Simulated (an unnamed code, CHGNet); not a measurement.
C axis length of ZrO2 (P4₂/nmc, No. 137; high-temperature phase) at several levels of theory

No measured value is used here.

```csv
level (code),value (Å)
CHGNet 0.3.0 (CHGNet),5.286
LDA (unnamed code),5.112
PBE (unnamed code),5.283
PBE-D4 (unnamed code),5.236
rVV10 (unnamed code),5.292
r²SCAN+rVV10 (unnamed code),5.202
HSE06 (unnamed code),5.201
```

Cutoffs and k meshes differ between the levels. The unnamed code's density-functional and Hartree–Fock values are scalar-relativistic unless marked +SOC, with PAW data made under PBE.

Machine-learned potentials (CHGNet 0.3.0) are trained on DFT data, which may include these solids.

The unnamed code is an electronic-structure program.
